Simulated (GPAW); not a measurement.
GPAW run on Ga2H2Sr (P-3m1, 5 atoms in the cell): self-consistent single point.

Method of the run: BLYP, GPAW PAW datasets BLYP (made by gpaw-setup) (plane waves; GPAW).

```xyz
5
Lattice="4.3932 0.0000 0.0000 -2.1966 3.8046 0.0000 0.0000 0.0000 4.6990" Properties=species:S:1:pos:R:3 pbc="T T T"
Ga     0.0000     2.5364     2.1879
Ga     2.1966     1.2682     2.5111
H      0.0000     2.5364     0.5014
H      2.1966     1.2682     4.1976
Sr     0.0000     0.0000     0.0000
```

Reference input (self-consistent single point, DFT LDA (Perdew-Wang 92), plane waves, GPAW PAW datasets LDA (gpaw-data 1.0.1)): mode = pw; ecut = 800 eV; xc = LDA; kpts = 6 6 5; mesh shift (steps) = 0 0 0; occupations.name = methfessel-paxton; occupations.width = 0.1 eV; occupations.order = 1; nbands = -13; symmetry.symmorphic = false; symmetry.tolerance = 0.0005; maxiter = 150. This run's input differs from it in these lines:

```diff
@@ -16,3 +16,3 @@
 calc = GPAW(mode=PW(800),
-            xc='LDA',
+            xc='BLYP',
             kpts={'size': (6, 6, 5), 'gamma': True},
```

Its files differ too (potentials: GPAW PAW datasets BLYP (made by gpaw-setup)).

Output (repeated stretches shortened):

```
     iter     time        total  log10-change:
                         energy   eigst   dens
iter:   1 --:--:--   -14.429337
iter:   2 --:--:--   -14.342143   -1.84  -0.91
iter:   3 --:--:--   -13.768276   -1.67  -0.94
iter:   4 --:--:--   -13.773325   -3.20  -1.58
iter:   5 --:--:--   -13.773825c  -2.70  -1.62
iter:   6 --:--:--   -13.764812   -4.03  -2.20
iter:   7 --:--:--   -13.763742   -4.39  -2.59
iter:   8 --:--:--   -13.763575c  -4.82  -2.96
iter:   9 --:--:--   -13.763561c  -6.04  -3.24
iter:  10 --:--:--   -13.763553c  -6.07  -3.43
iter:  11 --:--:--   -13.763553c  -7.11  -3.71
iter:  12 --:--:--   -13.763553c  -8.33c -3.74
iter:  13 --:--:--   -13.763555c  -7.11  -3.76
iter:  14 --:--:--   -13.763555c  -8.53c -4.33c
Converged after 14 iterations.

Dipole moment: (0.000000, -0.000000, -0.000000) |e|*Ang

Energy contributions relative to reference atoms: (reference = -192325.601747)

Kinetic:        +43.794982
Potential:      -36.182341
External:        +0.000000
XC:             -21.219323
Entropy (-ST):   +0.000036
Local:           -0.156897
SIC:             +0.000000
--------------------------
Free energy:    -13.763542
Extrapolated:   -13.763555

Showing only first 2 kpts
 Kpt  Band  Eigenvalues  Occupancy
  0     7      5.87433    2.00000
  0     8      5.87437    2.00000
  0     9      6.61621    0.96241
  0    10      9.99178    0.00000

  1     7      6.09794    2.00000
  1     8      6.09798    2.00000
  1     9      6.99378   -0.00000
  1    10      8.84014   -0.00000

Fermi level: 6.61399

No gap
   [... lines left out ...]
Energy (eV): -13.763555

Forces in eV/Ang:
  0 Ga    0.00000   -0.00000    0.29795
  1 Ga    0.00000    0.00000   -0.29795
  2 H     0.00000    0.00000   -0.35048
  3 H    -0.00000   -0.00000    0.35048
  4 Sr    0.00000   -0.00000    0.00000

Stress tensor:
    -0.025079     0.000000     0.000000
     0.000000    -0.025079    -0.000000
     0.000000    -0.000000    -0.039825
Stress (GPa, Voigt): [-4.0181 -4.0181 -6.3807 -0.      0.      0.    ]
```

The run converged in 14 iterations. GPAW prints stress with tension positive. Against the reference run the pressure goes from -2.79 to 4.81 GPa and the largest force goes from 0.336 to 0.350 eV/Å.

The starting cell comes from a database of published, mostly measured structures (it also holds non-ambient and calculated ones), without a prior relaxation at this level. With a pressure of about 5 GPa the cell is away from its equilibrium volume at this level.

Cost on one core of a shared machine: roughly 30 s.
